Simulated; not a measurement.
## The (0001) surface of epsilon TaN in its 1x1 cell (cut with top plane 3 N + Ta, bottom plane 2 Ta), outermost plane spacing 1.46 Å in the ideal cut

Calculation: r2SCAN, at the PBE geometry (plane waves to 500 eV, PAW).

Set-up: 24 atoms, N12Ta12, 10.2 Å thick at the start (thin: gaps and levels are the slab's own); mesh 8x8x1; 0.1 eV smearing; dipole correction on; single point; on the structure that PBE left under its start's symmetry; no spin, no spin-orbit, no U.

```
Quantity                                                     Result
-----------------------------------------  ------------------------
surface energy (mean of two unlike faces)                 3.53 J/m²
work function of the top face                               4.88 eV
cost                                       roughly 2.6 core-minutes
```
